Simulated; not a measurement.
# A constructed model of the (111) surface of fcc Al, a layer of Co in place of the third plane (bottom of the slab: a bare face, its two planes held)

All values below come from PBE (plane waves to 420 eV, PAW).

Model: 6-atom slab, 11.7 Å thick at the start with caps and adatoms (thin: gaps and levels are the slab's own), 15x15x1 mesh, Fermi-Dirac 0.1 eV, dipole correction, 2 atoms held, the rest relaxed; start symmetry kept, larger cells not searched; spin-polarised, started from 2 μB on Co; orders that need a larger cell were not tried, no spin-orbit, no U. In PBE it is, or lies within 0.01 eV a 1x1 cell of, the lowest of the 2 structures of its composition computed so far; larger cells were not tried.

The work function of the top face comes out as 4.14 eV, the energy released by relaxation comes out as 1.08 eV and the magnetic moment of the cell is 0.51 μB. The cost is roughly 2.3 core-minutes.
